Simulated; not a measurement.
Consider Ag2O (space group Pn-3m, No. 224; a = 4.812 Å). Axes: x, y, z lie along the cube axes.

Calculations: plane-wave PAW DFT at the PBE level (unnamed code 420 eV), no spin-orbit coupling.

For the base:

- Volume per atom: 18.58 Å³
- Pressure: 0.0 GPa

Modification: compressive biaxial strain of 2.50 % in the plane normal to [111], as in epitaxy on a mismatched substrate; the out-of-plane cell vector and the atoms relax.

Question: How does this affect the energy relative to the base, volume per atom and pressure?

Answer: The energy grows by 0.3 meV/atom; the volume per atom falls by 0.083 Å³ to 18.49 Å³; the pressure (mean of the normal stresses, compression positive) stays essentially unchanged (0.0 GPa against 0.1 GPa).

Stability against distortions was not tested. No Hubbard U is applied, and correlation can decide whether such a compound is a metal. All final runs are without spin polarisation.
